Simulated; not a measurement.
A 55-atom cell of O interstitial in bcc W, charge 0, off equilibrium (a step of a relaxation). Level of theory: PBE, PAW (plane waves to 420 eV). 4×4×4 shifted k-points, no spin polarisation. The relaxation began from host sites. No random moves were made, so the site's symmetry is held. Other starts of this defect can end lower.

```
55
Lattice="9.553 0.000 0.000 0.000 9.553 0.000 0.000 0.000 9.553" Properties=species:S:1:pos:R:3 pbc="T T T"
W     -0.059    -0.059     0.000
W      1.592     1.592     1.884
W     -0.022    -0.022     3.206
W      1.592     1.592     4.776
W     -0.022    -0.022     6.346
W      1.592     1.592     7.669
W     -0.059     3.244     0.000
W      1.592     4.793     1.599
W     -0.022     3.207     3.206
W      1.592     4.795     4.776
W     -0.022     3.207     6.346
W      1.592     4.793     7.954
W      0.008     6.369     0.000
W      1.592     7.944     1.599
W     -0.008     6.369     3.179
W      1.592     7.942     4.776
W     -0.008     6.369     6.374
W      1.592     7.944     7.954
W      3.244    -0.059     0.000
W      4.793     1.592     1.599
W      3.207    -0.022     3.206
W      4.795     1.592     4.776
W      3.207    -0.022     6.346
W      4.793     1.592     7.954
W      3.244     3.244     0.000
W      4.775     4.775     1.575
W      3.207     3.207     3.206
W      4.792     4.792     4.776
W      3.207     3.207     6.346
W      4.775     4.775     7.978
W      3.176     6.369     0.000
W      4.775     7.962     1.575
W      3.192     6.369     3.179
W      4.792     7.946     4.776
W      3.192     6.369     6.374
W      4.775     7.962     7.978
W      6.369     0.008     0.000
W      7.944     1.592     1.599
W      6.369    -0.008     3.179
W      7.942     1.592     4.776
W      6.369    -0.008     6.374
W      7.944     1.592     7.954
W      6.369     3.176     0.000
W      7.962     4.775     1.575
W      6.369     3.192     3.179
W      7.946     4.792     4.776
W      6.369     3.192     6.374
W      7.962     4.775     7.978
W      6.369     6.369     0.000
W      7.962     7.962     1.575
W      6.369     6.369     3.172
W      7.946     7.946     4.776
W      6.369     6.369     6.380
W      7.962     7.962     7.978
O      1.592     1.592     0.000
```

Which atoms (counted from 1) feel the largest forces, and how much energy is released by the end of this relaxation?


| atom | Fx | Fy | Fz | size (eV/Å) |
|---|---|---|---|---|
| W2 | 0.00 | 0.00 | 0.80 | 0.80 |
| W6 | 0.00 | 0.00 | -0.80 | 0.80 |
| W7 | 0.26 | -0.26 | 0.00 | 0.37 |
| W1 | 0.26 | 0.26 | 0.00 | 0.37 |
| W25 | -0.26 | -0.26 | 0.00 | 0.37 |
| W19 | -0.26 | 0.26 | 0.00 | 0.37 |
Relaxation lowers the energy by 0.070 eV.
